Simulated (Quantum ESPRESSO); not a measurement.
## Input and output of a self-consistent single point for ZnGa₂Te₄ (I-4, 7 atoms in the cell) (Quantum ESPRESSO)

Method: PBEsol, GBRV 1.5 ultrasoft (PBESOL) pseudopotentials (plane waves; Quantum ESPRESSO).

Input:

```fortran
&control
   calculation = 'scf'
   prefix = 'Zn(GaTe2)2'
   outdir = './tmp/'
   pseudo_dir = './'
   tprnfor = .true.
   tstress = .true.
/
&system
   ibrav = 0
   nat = 7
   ntyp = 3
   ecutwfc = 50
   ecutrho = 250
   occupations = 'fixed'
   nbnd = 47
/
&electrons
   conv_thr = 1.0e-11
/
ATOMIC_SPECIES
Zn    65.3800  zn_pbesol_v1.uspp.F.UPF
Ga    69.7230  ga_pbesol_v1.4.uspp.F.UPF
Te   127.6000  te_pbesol_v1.uspp.F.UPF
CELL_PARAMETERS angstrom
  -3.0068650000     3.0068650000     5.9616950000
   3.0068650000    -3.0068650000     5.9616950000
   3.0068650000     3.0068650000    -5.9616950000
ATOMIC_POSITIONS crystal
Zn    0.0000000000    0.0000000000    0.0000000000
Ga    0.5000000000    0.5000000000    0.0000000000
Ga    0.2500000000    0.7500000000    0.5000000000
Te    0.3975100000    0.8943600000    0.0269700000
Te    0.1056400000    0.1326100000    0.5031500000
Te    0.8673900000    0.3705400000    0.9730300000
Te    0.6294600000    0.6024900000    0.4968500000
K_POINTS automatic
4 4 4  0 0 0
```

Output, abridged:

```
     Message from routine setup:
     using ibrav=0 with symmetry is DISCOURAGED, use correct ibrav instead
     G-vector sticks info
     --------------------
     sticks:   dense  smooth     PW     G-vecs:    dense   smooth      PW
     Sum        3597    2883    909                97121    69515   12145

     bravais-lattice index     =            0
     lattice parameter (alat)  =      13.8382  a.u.
     unit-cell volume          =    1454.9706 (a.u.)^3
     number of atoms/cell      =            7
     number of atomic types    =            3
     number of electrons       =        82.00
     number of Kohn-Sham states=           47
     kinetic-energy cutoff     =      50.0000  Ry
     charge density cutoff     =     250.0000  Ry
     scf convergence threshold =      1.0E-11
     mixing beta               =       0.7000
     number of iterations used =            8  plain     mixing
     Exchange-correlation= SLA  PW   PSX  PSC
                           (   1   4  10   8   0   0   0)

     crystal axes: (cart. coord. in units of alat)
               a(1) = (  -0.410613   0.410613   0.814121 )
               a(2) = (   0.410613  -0.410613   0.814121 )
               a(3) = (   0.410613   0.410613  -0.814121 )

     reciprocal axes: (cart. coord. in units 2 pi/alat)
               b(1) = (  0.000000  1.217690  0.614159 )
               b(2) = (  1.217690  0.000000  0.614159 )
               b(3) = (  1.217690  1.217690  0.000000 )

     ./zn_pbesol_v1.uspp.F.UPF
     Pseudo is Ultrasoft, Zval = 20.0
     Using radial grid of  943 points,  6 beta functions with:
     Q(r) pseudized with  8 coefficients,  rinner =    1.100   1.100   1.100
                                                       1.100   1.100

     ./ga_pbesol_v1.4.uspp.F.UPF
     Pseudo is Ultrasoft + core correction, Zval = 19.0
     Using radial grid of  871 points,  6 beta functions with:
     Q(r) pseudized with  8 coefficients,  rinner =    1.250   1.250   1.250
                                                       1.250   1.250

     ./te_pbesol_v1.uspp.F.UPF
     Pseudo is Ultrasoft + core correction, Zval =  6.0
     Using radial grid of  891 points,  5 beta functions with:
     Q(r) pseudized with  6 coefficients,  rinner =    1.800   1.800   1.800
                                                       1.800   1.800

     atomic species   valence    mass     pseudopotential
     Zn               20.00    65.38000     Zn( 1.00)
     Ga               19.00    69.72300     Ga( 1.00)
     Te                6.00   127.60000     Te( 1.00)

      4 Sym. Ops. (no inversion) found

   Cartesian axes

     site n.     atom                  positions (alat units)
         1        Zn     tau(   1) = (   0.0000000   0.0000000   0.0000000  )
         2        Ga     tau(   2) = (   0.0000000   0.0000000   0.8141211  )
         3        Ga     tau(   3) = (   0.4106135  -0.0000000   0.4070605  )
         4        Te     tau(   4) = (   0.2150875  -0.1929391   1.0297818  )
         5        Te     tau(   5) = (   0.2176744   0.1955259  -0.2156607  )
         6        Te     tau(   6) = (   0.1955259   0.6035525   0.2156607  )
         7        Te     tau(   7) = (   0.1929391   0.2150875   0.5984604  )

     number of k points=    14
                       cart. coord. in units 2pi/alat
        k(    1) = (   0.0000000   0.0000000   0.0000000), wk =   0.0312500
        k(    2) = (   0.3044226   0.3044226   0.0000000), wk =   0.1250000
        k(    3) = (  -0.6088451  -0.6088451   0.0000000), wk =   0.0625000
   [... 11 lines left out ...]

     Dense  grid:    97121 G-vectors     FFT dimensions: (  72,  72,  72)

     Smooth grid:    69515 G-vectors     FFT dimensions: (  64,  64,  64)

     Initial potential from superposition of free atoms

     starting charge      79.9991, renormalised to      82.0000

     Self-consistent Calculation

     iteration #  1     ecut=    50.00 Ry     beta= 0.70
     Davidson diagonalization with overlap
     ethr =  1.00E-02,  avg # of iterations =  4.0

     total energy              =   -1333.73556181 Ry
     estimated scf accuracy    <      75.70152228 Ry

     iteration #  2     ecut=    50.00 Ry     beta= 0.70
     Davidson diagonalization with overlap
     ethr =  1.00E-02,  avg # of iterations =  7.6

     total energy              =   -1365.41186541 Ry
     estimated scf accuracy    <     327.19510468 Ry

     iteration #  3     ecut=    50.00 Ry     beta= 0.70
     Davidson diagonalization with overlap
     ethr =  1.00E-02,  avg # of iterations =  5.7

     total energy              =   -1400.78392730 Ry
     estimated scf accuracy    <      22.66071586 Ry

   [... 14 blocks of this kind left out ...]

     iteration # 18     ecut=    50.00 Ry     beta= 0.70
     Davidson diagonalization with overlap
     ethr =  1.00E-13,  avg # of iterations =  5.3

     total energy              =   -1397.13377512 Ry
     estimated scf accuracy    <          2.9E-11 Ry

     iteration # 19     ecut=    50.00 Ry     beta= 0.70
     Davidson diagonalization with overlap
     ethr =  1.00E-13,  avg # of iterations =  2.0

     End of self-consistent calculation

          k = 0.0000 0.0000 0.0000 (  8653 PWs)   bands (ev):

  -119.9477 -88.7726 -88.7687 -88.7687 -88.7621 -88.7621 -88.7517 -74.2781
   -74.2670 -74.2670  -9.3724  -9.3698  -9.3698  -9.3296  -9.3159  -9.3159
    -9.2951  -9.2905  -9.2843  -9.2681  -6.6022  -4.9489  -4.9489  -4.9399
    -1.4488  -1.2363  -1.2311  -1.2311  -1.2136  -1.0541  -0.1296   1.7696
     1.9633   2.3889   2.3889   2.7322   3.4571   3.4571   5.3843   5.4596
     5.4596   6.5092   7.1101   7.5221   9.2443   9.2443   9.3818

          k = 0.3044 0.3044 0.0000 (  8704 PWs)   bands (ev):

  -119.9477 -88.7726 -88.7688 -88.7687 -88.7621 -88.7621 -88.7517 -74.2782
   -74.2671 -74.2670  -9.3792  -9.3661  -9.3631  -9.3323  -9.3227  -9.3162
    -9.2943  -9.2893  -9.2840  -9.2681  -6.2802  -5.2232  -5.1634  -4.9646
    -1.3289  -1.2909  -1.2408  -1.2312  -1.2044  -0.9613  -0.1414   1.2871
     2.0052   2.4452   2.8789   3.2158   3.5475   3.8565   4.1120   4.5833
     5.3215   7.3791   7.5015   8.3617   9.3165   9.3590   9.5633

   [... 12 blocks of this kind left out ...]

     highest occupied, lowest unoccupied level (ev):     5.4596    6.5092

!    total energy              =   -1397.13377512 Ry
     estimated scf accuracy    <          2.6E-12 Ry

     The total energy is the sum of the following terms:
     one-electron contribution =   -1420.73965711 Ry
     hartree contribution      =     730.98178434 Ry
     xc contribution           =    -195.04068036 Ry
     ewald contribution        =    -512.33522199 Ry

     convergence has been achieved in  19 iterations

     Forces acting on atoms (cartesian axes, Ry/au):

     atom    1 type  1   force =    -0.00000000   -0.00000000    0.00000000
     atom    2 type  2   force =     0.00000000    0.00000000    0.00000000
     atom    3 type  2   force =     0.00000000    0.00000000    0.00000000
     atom    4 type  3   force =     0.00438606    0.00212241    0.00270290
     atom    5 type  3   force =     0.00212241   -0.00438606   -0.00270290
     atom    6 type  3   force =    -0.00438606   -0.00212241    0.00270290
     atom    7 type  3   force =    -0.00212241    0.00438606   -0.00270290

     Total force =     0.011144     Total SCF correction =     0.000002

          total   stress  (Ry/bohr**3)                   (kbar)     P=       -9.42
  -0.00006197  -0.00000000  -0.00000000           -9.12       -0.00       -0.00
   0.00000000  -0.00006197  -0.00000000            0.00       -9.12       -0.00
  -0.00000000   0.00000000  -0.00006812           -0.00        0.00      -10.02

   JOB DONE.
```

The run converged in 19 iterations.

The starting cell comes from a database of computed structures (which also holds hypothetical and non-ambient phases and stackings), without a prior relaxation at this level. Spin-orbit coupling is off.

Cost on one core of a shared machine: roughly 6 min.
